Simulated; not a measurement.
L1₀ (CuAu-type) PdMn was calculated with PBE-D3(BJ) (PAW).

Numerical settings: plane-wave cutoff 520 eV, spin-polarised start, scalar-relativistic PAW data made under PBE.

Computed at the level's own relaxed cell.

Question: Estimate the lattice parameter a (two-atom tetragonal cell) and lattice parameter c (two-atom tetragonal cell) that the calculation returns.

Answer: 
lattice parameter a (two-atom tetragonal cell): 2.954 Å
lattice parameter c (two-atom tetragonal cell): 3.357 Å

Note: the magnetic order was assumed, not searched for or taken from measurement; a distance lies near a switch of the dispersion term, which can move the cell.

Computed values are for the static lattice.
